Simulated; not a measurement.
Structure of liquid or glassy (it is in mid-quench) silicon nitride (Si36N48) (periodic cell): The frame is taken from the quench, at a set temperature of 2392 K (mean kinetic temperature of the ramp that ends there 2524 K), run with the CHGNet potential and a short-range wall. N atoms were pushed apart under 1.9 Å during the dynamics, to hinder bonds among them. The volume is set by the preparation, not predicted. It is a model cell: composition and starting density were chosen by hand, and all elements were melted together. The stretch lasted under a few ps.

```
N4Si3
1.0
   10.09397     0.00000     0.00000
    0.00000    10.09397     0.00000
    0.00000     0.00000    10.09397
Si N
36 48
Cartesian
  7.76229   0.31311   6.73307
  9.11758   1.79735   8.96169
  0.49070   2.96449   4.17908
  3.01047   9.16530   6.70158
  6.90586   7.43167   0.83641
  9.98642   6.61459   1.69191
  3.90695   7.67515   1.57453
  9.26546   1.68586   5.29571
  1.35582   0.08460   4.38175
  7.70747   9.85562   9.79453
  5.80820   8.15913   5.58699
  0.59762   9.74972   1.18171
  6.63385   2.57547   1.07276
  5.07166   1.19968   6.45172
  9.61463   3.34662   0.93573
  1.65473   4.89831   1.88751
  6.44600   3.16744   8.71152
  3.14882   0.60969   1.68927
  5.06693   3.99174   4.44589
  5.07540   6.17296   6.84633
  4.23205   3.60106   1.47173
  6.11214   9.84468   2.23649
  2.53199   4.87354   6.00184
  7.74993   7.34146   3.79855
  8.31195   4.76290   4.71921
  5.09114   6.16182   3.05728
  5.81206   5.45641   9.33437
  7.76866   7.54207   7.95647
  1.00610   6.56819   7.54184
  2.86902   1.88757   4.95471
  3.01141   5.60078   9.56290
  9.01852   5.02275   9.19087
  7.11950   2.56113   3.38797
  8.93584   9.72825   4.07953
  1.88394   7.16258   4.25910
  1.88351   8.19848   9.64295
  4.52148   7.90735   6.79218
  3.08518   4.85093   1.16483
  5.93779   2.11846   7.43597
  7.09637   9.04927   3.78740
  6.08206   9.98434   6.19797
  8.19253   3.08806   1.95126
  5.30867   6.63959   1.22215
  4.35044   5.13889   5.59295
  4.54170   5.63479   8.34646
  0.03965   5.11391   0.65108
  1.68940   8.62587   5.01401
  7.95854   9.15141   7.99534
  5.75772   3.94248   0.41537
  2.04696  10.06993   0.23784
  4.36377   4.42940   3.04227
  2.17154   5.35240   7.91601
  9.65607   3.18849   9.33204
  0.82386   3.61707   2.61665
  2.51875   0.90612   3.36074
  3.92825   2.00559   0.97423
  4.35251   9.38035   1.86832
  7.21207   4.53852   9.04326
  9.36371   3.63443   5.20024
  0.13506   9.75297   3.15489
  6.04056   6.95128   4.19124
  3.48471   7.10233   3.11603
  7.04813   6.91604   9.30907
  4.44879   2.36870   4.92388
  1.70971   6.38518   5.70680
  8.73716   6.30362   4.66328
  2.18914   3.53371   5.02391
  8.27593   7.00293   2.00701
  6.85665   4.00924   4.17152
  1.87791   8.19971   7.57608
  7.08228   1.73008   9.71183
  3.33042   0.76724   6.36781
  3.27529   7.38037   0.06023
  8.05778   1.28266   3.96885
  6.01712   1.59902   2.37927
  9.13036   9.89735   5.77989
  8.85744   1.75519   7.26317
  6.75058   9.19909   0.84154
  0.46011   8.05815   0.64925
  0.77944   1.35091   5.33397
  9.55283   6.50413   8.12903
  1.14999   6.19079   2.86505
  9.41566   0.42807   9.98155
  6.66628   7.03128   6.80699
```

Computed with PBE, scalar-relativistic without spin-orbit coupling (plane waves to 420 eV, PAW). Sampling: the zone centre alone; Fermi-Dirac width 0.1 eV; no spin polarisation.

### Question
What static pressure (without the ions' kinetic part) does the frame have on this sampling and cutoff?

### Answer
-2.68 GPa

### Question
Give the forces on the atoms.

### Answer

```csv
atom,Fx,Fy,Fz
Si1,0.42,-1.31,1.51
Si2,-3.36,-5.86,-3.66
Si3,6.17,4.76,-0.06
Si4,-0.32,-3.97,-2.11
Si5,0.73,-0.93,0.97
Si6,-1.06,2.02,-0.81
Si7,0.73,2.24,1.97
Si8,-5.60,-0.87,6.07
Si9,0.84,-3.64,-3.62
Si10,2.52,3.58,-4.16
Si11,0.78,1.85,1.91
Si12,-2.44,-0.53,-1.56
Si13,2.09,-1.28,-1.16
Si14,-2.44,1.84,-3.50
Si15,0.11,1.66,5.69
Si16,-3.02,-0.59,2.70
Si17,-2.07,-8.54,-2.04
Si18,2.16,1.22,-1.12
Si19,-1.26,-3.09,4.41
Si20,-1.47,2.25,-1.41
Si21,-0.05,-2.15,-0.56
Si22,-3.02,1.50,2.88
Si23,1.16,1.12,0.00
Si24,-1.97,-0.76,-2.73
Si25,-1.19,0.77,-0.39
Si26,-4.45,0.57,-0.64
Si27,3.53,2.04,4.65
Si28,1.25,-2.51,-1.01
Si29,3.59,2.17,-4.46
Si30,0.83,1.18,-0.49
Si31,1.27,1.29,-2.96
Si32,0.67,0.32,-1.60
Si33,3.17,-3.45,-1.49
Si34,-8.03,1.03,1.37
Si35,2.24,-0.83,-2.72
Si36,-0.56,3.77,-0.85
N37,-2.69,2.01,-2.87
N38,0.54,0.74,-6.23
N39,1.06,3.75,2.74
N40,2.59,-0.36,-1.56
N41,1.77,-1.59,-1.05
N42,-1.17,0.29,-2.09
N43,3.02,0.08,2.01
N44,0.30,0.30,2.07
N45,-0.43,-1.64,3.06
N46,-1.14,1.28,-0.02
N47,1.25,4.12,0.54
N48,-0.66,3.22,3.77
N49,-4.02,-0.05,1.06
N50,0.25,-0.60,3.03
N51,2.07,1.11,-2.06
N52,-0.92,-0.73,2.12
N53,2.00,6.60,2.12
N54,-1.66,-2.91,-2.06
N55,-0.62,0.59,1.51
N56,-1.63,0.75,1.20
N57,1.27,0.30,0.05
N58,7.17,1.93,-3.05
N59,1.70,-3.54,-0.38
N60,2.51,-0.43,-5.00
N61,0.35,-0.61,-0.13
N62,0.48,-0.86,0.91
N63,-1.07,-0.58,3.84
N64,5.02,0.60,0.76
N65,-0.57,-4.21,2.04
N66,0.35,1.11,0.10
N67,-2.54,-1.13,-0.30
N68,-1.18,0.33,0.60
N69,-1.65,0.64,1.53
N70,-2.09,-0.16,5.62
N71,1.65,-0.44,-0.43
N72,-0.27,-2.05,0.91
N73,-2.86,-1.96,-2.59
N74,3.33,1.74,2.84
N75,1.63,-0.49,0.30
N76,-1.06,-1.00,-1.98
N77,-2.16,-1.18,-0.61
N78,1.12,-1.95,-0.40
N79,-0.06,-1.45,0.72
N80,3.05,2.96,-2.09
N81,-3.37,-1.58,1.23
N82,-2.14,2.21,-0.62
N83,-0.57,-0.75,2.08
N84,0.06,-1.31,-2.28
```
(forces in eV/Å)
